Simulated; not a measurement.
Surface energy of the (100) surface of NiAl in its 1x1 cell (cut with top plane Ni, bottom plane Al), outermost plane spacing 1.45 Å in the ideal cut, worked from total energies, which count from the potentials' own zero.

Level of theory: PBE (plane waves to 420 eV, PAW).

Set-up: 8 atoms, Al4Ni4, 10.1 Å thick at the start (thin: gaps and levels are the slab's own); mesh 13x13x1; 0.1 eV smearing; dipole correction on; all atoms relaxed; start symmetry kept, larger cells not searched; no spin (magnetic order not tried), no spin-orbit, no U.

```tsv
quantity	value
slab, Al4Ni4	-25511.7188 eV
bulk cell, AlNi, on the slab's in-plane mesh	-6378.5332 eV
area of one face	8.366 Å²
```

### Question
What surface energy follows, as the mean over the slab's two faces?

### Answer
the slab holds N = 4 bulk cells, so E(slab) − N·E(bulk) = 2.414 eV. Divided by 2A = 16.73 Å² this is 144.3 meV/Å², and with 1 eV/Å² = 16.02 J/m², γ = 2.31 J/m².
